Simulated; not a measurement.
Cu vacancy + N interstitial in fcc Cu. These are PBE, PAW (plane waves to 420 eV) values and carry that method's errors.

The input as run:

Input:
```yaml
crystal:
  lattice:
    - [7.26, 0.0, 0.0]
    - [0.0, 7.26, 0.0]
    - [0.0, 0.0, 7.26]
  atoms:
    - { symbol: Cu, position: [-0.0047719443, 0.251443216, 0.251443216] }
    - { symbol: Cu, position: [0.2438720592, 0.0, 0.2618773477] }
    - { symbol: Cu, position: [0.2438720592, 0.2618773477, 0.0] }
    - { symbol: Cu, position: [-0.0053780897, 0.0, 0.5] }
    - { symbol: Cu, position: [-0.0047719443, 0.251443216, 0.748556784] }
    - { symbol: Cu, position: [0.2438720592, 0.0, 0.7381226523] }
    - { symbol: Cu, position: [0.2484550386, 0.2514865875, 0.5] }
    - { symbol: Cu, position: [-0.0053780897, 0.5, 0.0] }
    - { symbol: Cu, position: [-0.0047719443, 0.748556784, 0.251443216] }
    - { symbol: Cu, position: [0.2484550386, 0.5, 0.2514865875] }
    - { symbol: Cu, position: [0.2438720592, 0.7381226523, 0.0] }
    - { symbol: Cu, position: [-0.0014647355, 0.5, 0.5] }
    - { symbol: Cu, position: [-0.0047719443, 0.748556784, 0.748556784] }
    - { symbol: Cu, position: [0.2484550386, 0.5, 0.7485134125] }
    - { symbol: Cu, position: [0.2484550386, 0.7485134125, 0.5] }
    - { symbol: Cu, position: [0.5052555165, 0.0, 0.0] }
    - { symbol: Cu, position: [0.5024247024, 0.2517418802, 0.2517418802] }
    - { symbol: Cu, position: [0.7518235985, 0.0, 0.2468388611] }
    - { symbol: Cu, position: [0.7518235985, 0.2468388611, 0.0] }
    - { symbol: Cu, position: [0.5000835703, 0.0, 0.5] }
    - { symbol: Cu, position: [0.5024247024, 0.2517418802, 0.7482581198] }
    - { symbol: Cu, position: [0.7518235985, 0.0, 0.7531611389] }
    - { symbol: Cu, position: [0.7491115752, 0.248978685, 0.5] }
    - { symbol: Cu, position: [0.5000835703, 0.5, 0.0] }
    - { symbol: Cu, position: [0.5024247024, 0.7482581198, 0.2517418802] }
    - { symbol: Cu, position: [0.7491115752, 0.5, 0.248978685] }
    - { symbol: Cu, position: [0.7518235985, 0.7531611389, 0.0] }
    - { symbol: Cu, position: [0.4991673624, 0.5, 0.5] }
    - { symbol: Cu, position: [0.5024247024, 0.7482581198, 0.7482581198] }
    - { symbol: Cu, position: [0.7491115752, 0.5, 0.751021315] }
    - { symbol: Cu, position: [0.7491115752, 0.751021315, 0.5] }
    - { symbol: N, position: [0.231470777, 0.0, 0.0] }
  host:
    repeats: [2, 2, 2]
    atoms:
      - { symbol: Cu, position: [0.0, 0.0, 0.0] }
      - { symbol: Cu, position: [0.0, 0.5, 0.5] }
      - { symbol: Cu, position: [0.5, 0.0, 0.5] }
      - { symbol: Cu, position: [0.5, 0.5, 0.0] }
basis:
  ecutwfc: 420
  ecutrho_ratio: 4
  xc_grid: 2
kpoints:
  mp_grid: { grid: [6, 6, 6], shift: [0.5, 0.5, 0.5] }
hamiltonian:
  xc: pbe
  dispersion: none
  pseudopotentials: { kind: paw }
scf:
  n_extra_bands: 69
  occupations: { method: fermi_dirac, width: 0.05 }
checkpoint:
  read: qp0m0.run
  write: qp0m0.mesh.run
  write_every: 1000
  write_wavefunctions: false
output:
  forces: true
  eigenvalues: true
  eigenstates:
    kpoints:
      - [0.0, 0.0, 0.0]
    e_range: [-1.0, 1.0]
    localisation: true
```

Log, shortened and rounded:

```
WARN dft: RAYON_NUM_THREADS=8 ignored (pool sized by the plan → 8); use --threads N
Pseudopotentials: kind: paw
Pseudopotential: Cu, paw, valence charge 19
Pseudopotential: N, paw, valence charge 5
Functional definition: PBE
Crystal: 32 atoms, lattice volume = 382.657 Å³
Basis set: ecut = 420 eV, 7497 PW (Γ), exchange–correlation on 100×100×100 points (8 copies of the dense FFT grid, shifted against one another)
Bands: 366, of which v1, the nominal top of the filled ones, is band 297 counted from 1 (296 counted from 0)
Symmetry: 8 space group operations
Space group: P4mm (ITA 99), of the structure as read, at distance tolerance 7.3e-5 Å
k-points: 18 of 216 (time reversal used)
Initial density: read from a saved state, or passed on in memory by an earlier SCF of this step, an earlier step, the calling program or the single point that …
Stability of the state it starts from, as read at its close in the unpolarized treatment …
Initial wavefunctions: pseudopotential atomic-orbital guess
Eigensolver: davidson
Functional: x = pbe(κ = 0.804, μ = 0.219515), c = pbe(β = 0.066725)
iter 1 solved again at ethr=4.76e-9 eV; its pass at ethr=3.10e-3 eV (dr2=2.83e-5 eV) is discarded
SCF iter   1: F=—  HF=-205761.561179 eV  |F-HF|=—  |Δ(HF+E_count)|=         —  Δρ=4.02e-6  dr2=5.03e-8  ethr=4.76e-9  ⟨swp⟩=4.2  Hψ=44491  notcnv=0
all-band conjugate gradients solve this SCF's bands
preconditioner: auto → LDOS
SCF iter   2: F=—  HF=-205761.561179 eV  |F-HF|=—  |Δ(HF+E_count)|=   2.15e-8  Δρ=7.30e-6  dr2=1.22e-7  ethr=8.47e-12  ⟨swp⟩=8.5  Hψ=31373  notcnv=0
SCF iter   3: F=-205761.561179 eV  HF=-205761.561179 eV  |F-HF|=2.60e-8  |Δ(HF+E_count)|=   1.96e-8  Δρ=3.00e-6  dr2=2.06e-8  ethr=8.47e-12  ⟨swp⟩=1.9  Hψ=19949  notcnv=0
SCF 1 converged in 3 iterations: F = -205761.561179 eV  dr2 = 2.06e-8
NSCF: frozen V_eff on 1 k-points
SCF converged after 3 iterations
Free energy (F): -205761.561179 eV
Harris-Foulkes:  -205761.561179 eV  (|F-HF|=2.60e-8)
Internal energy: -205761.480339 eV  (E = F + TS)
E sigma→0 (E₀):  -205761.520759 eV
Entropy (-TS):   -0.080840 eV (-2.526 meV/atom)
Fermi energy:    16.126721 eV
--- Per-component energies (eV) ---
  E_band       = -11487.200326
  E_kinetic    = 9421.569194
  E_local      = -129669.480230  (includes V_loc(G=0)·N_el)
  E_nonlocal   = 12134.081081
  E_hartree    = 57153.802302
  E_xc         = -2833.070520
  E_vxc        = -3654.706800  (∫ρ·V_xc dr)
  E_paw        = -51676.595555  (= ΣΔE_a)
  E_vpaw       = -14026.231722  (= ΣTr[D̂ρ^β])
  E_aug_tail   = 0.007928  (compensation charges beyond the density's cutoff)
  E_ewald      = -100291.794538
  E_smearing   = -0.080840  (= −TS)
  E_closure    = -0.000000  (closes the sum)
  Σ components = -205761.561179   (vs F -205761.561179, Δ=0.00e0)
  [band-id]    e_kinetic+e_local+e_nonlocal+2·e_hartree+e_vxc+e_vpaw+e_augmentation_tail = -11487.155946   (vs E_band -11487.200326, Δ=4.44e-2)
--- Forces (eV/Å), atoms counted from 1 ---
  atom   1  Cu    -0.00008771     0.00034894     0.00034894
  atom   2  Cu    -0.00074156     0.00000000     0.00127556
  atom   3  Cu    -0.00074156     0.00127556     0.00000000
  atom   4  Cu     0.00005755    -0.00000000     0.00000000
  atom   5  Cu    -0.00008771     0.00034894    -0.00034894
  atom   6  Cu    -0.00074156     0.00000000    -0.00127556
  atom   7  Cu    -0.00028255     0.00027651     0.00000000
  atom   8  Cu     0.00005755     0.00000000     0.00000000
  atom   9  Cu    -0.00008771    -0.00034894     0.00034894
  atom  10  Cu    -0.00028255    -0.00000000     0.00027651
  atom  11  Cu    -0.00074156    -0.00127556     0.00000000
  atom  12  Cu     0.00030287     0.00000000     0.00000000
  atom  13  Cu    -0.00008771    -0.00034894    -0.00034894
  atom  14  Cu    -0.00028255    -0.00000000    -0.00027651
  atom  15  Cu    -0.00028255    -0.00027651    -0.00000000
  atom  16  Cu     0.00346281     0.00000000     0.00000000
  atom  17  Cu     0.00057919    -0.00003937    -0.00003937
  atom  18  Cu     0.00056357    -0.00000000    -0.00023729
  atom  19  Cu     0.00056357    -0.00023729     0.00000000
  atom  20  Cu    -0.00002140     0.00000000     0.00000000
  atom  21  Cu     0.00057919    -0.00003937     0.00003937
  atom  22  Cu     0.00056357    -0.00000000     0.00023729
  atom  23  Cu    -0.00040959    -0.00046220     0.00000000
  atom  24  Cu    -0.00002140     0.00000000     0.00000000
  atom  25  Cu     0.00057919     0.00003937    -0.00003937
  atom  26  Cu    -0.00040959     0.00000000    -0.00046220
  atom  27  Cu     0.00056357     0.00023729     0.00000000
  atom  28  Cu    -0.00085632    -0.00000000     0.00000000
  atom  29  Cu     0.00057919     0.00003937     0.00003937
  atom  30  Cu    -0.00040959    -0.00000000     0.00046220
  atom  31  Cu    -0.00040959     0.00046220     0.00000000
  atom  32  N     -0.00143898    -0.00000000     0.00000000
  max |Σ_I F_I| component: 2.81e-5 eV/Å
--- Band table (eV; the first three rows and the last of 18) ---
  k-point 0: bands = [bands 286 to 307 of 366] ["14.6779", "14.6830", "14.9300", "15.0714", "15.0912", "15.1966", "15.2999", "15.3181", "15.4658", "15.5438", "15.6687", "15.7481", "15.7842", "15.8668", "15.9518", "16.2641", "16.2873", "16.7062", "16.7686", "16.9883", "18.2389", "18.3697"]
  k-point 1: bands = [bands 286 to 307 of 366] ["14.6657", "14.6744", "14.8384", "14.8824", "14.9552", "15.1361", "15.1589", "15.2435", "15.3538", "15.6247", "15.6694", "15.7229", "15.9443", "16.0525", "16.2928", "16.4281", "16.7120", "16.8675", "17.1691", "17.5086", "17.9242", "18.4833"]
  k-point 2: bands = [bands 286 to 307 of 366] ["14.6397", "14.6674", "14.6709", "14.7664", "14.8600", "14.9035", "15.1255", "15.1990", "15.2578", "15.3814", "15.7265", "15.7407", "16.0079", "16.2108", "16.4291", "16.6390", "16.7355", "17.5582", "17.6886", "18.0695", "18.4968", "18.7221"]
  k-point 17: bands = [bands 286 to 307 of 366] ["14.5903", "14.5966", "14.8718", "15.1864", "15.2659", "15.4471", "16.1346", "16.1360", "16.2356", "16.4224", "16.5121", "16.5323", "16.6913", "16.7214", "16.7884", "16.9682", "17.1312", "17.2852", "17.4215", "17.4542", "17.6288", "17.7331"]
```
